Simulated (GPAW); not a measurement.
# Habitual settings against a tight run: the (111) slab of CsPbBr3 (cut from a parent of space group no. 221; 10 atoms in the cell)

Self-consistent single point.

```xyz
10
Lattice="8.5986 0.0000 0.0000 4.2993 7.4466 0.0000 0.0000 0.0000 15.1516" Properties=species:S:1:pos:R:3 pbc="T T T"
Cs     8.1817     4.7237     6.7172
Cs     3.8824     2.2415    10.1516
Pb     3.8824     2.2415     5.0000
Pb    12.4810     7.2059     8.4344
Br     3.8824     4.7237     6.7172
Br     1.7328     1.0004     6.7172
Br     6.0321     1.0004     6.7172
Br     8.1817     2.2415    10.1516
Br    10.3314     5.9648    10.1516
Br     6.0321     5.9648    10.1516
```

Method of the run: PBE, LCAO dzp, GPAW PAW datasets PBE (gpaw-data 1.0.1) (GPAW).

Base settings: mode = lcao; h = 0.18 Å; basis = dzp; xc = PBE; kpts = 2 2 1; mesh shift (steps) = 0 0 0; occupations.name = methfessel-paxton; occupations.width = 0.05 eV; occupations.order = 1; convergence.density = 1e-05 e/electron; convergence.energy = 1e-05 eV/electron; symmetry.symmorphic = false.

Tight run (finer mesh or higher cutoff; not a proven limit): h: 0.18 Å → 0.152 Å; kpts: 2 2 1 → 5 5 1; convergence.density: 1e-05 e/electron → 2e-07 e/electron; convergence.energy: 1e-05 eV/electron → 1e-11 eV/electron; convergence.eigenstates: default → 1e-15. It gave top of the valence band (on the code's own zero) -1.88 eV; gap on the k-point mesh 1.26 eV; largest force (vector length) 2.318 eV/Å.

Quick runs, as changes from the base:
- A: the base itself
- B: h: 0.18 Å → 0.215 Å; kpts: 2 2 1 → 4 4 1

Core times come from one kind of shared machine and are given to one figure; runs under 30 s give none.

The starting cell comes from a database of computed structures (which also holds hypothetical and non-ambient phases and stackings), without a prior relaxation at this level. The slab is cut from that crystal, and its faces are unrelaxed. Its lattice was rescaled in the plane by a random factor within 2.5 % of one. Spin-orbit coupling is off. Spin polarisation is off, though cut faces can carry moments; a gap of a slab can lie between surface states. The two faces of this cut differ, and no dipole correction was used. Values carry the incompleteness of an atom-centred basis. In the base run, forces exceed 1 eV/Å.

| run | energy less tight (meV/atom) | largest miss in a force vector (eV/Å) | core time / tight (rough) |
|---|---|---|---|
| A | 12.9 | 0.039 | 0.1 |
| B | 29.4 | 0.051 | 0.3 |

Among the runs at the tight run's level, the energy misses run from 12.9 to 29.4 meV/atom.

Left out of this page: 3 runs of the series unsound by tests on forces, stress, charge or solver warnings; 1 run of the series outside the window shown, repeating another row's setting, or not comparable.
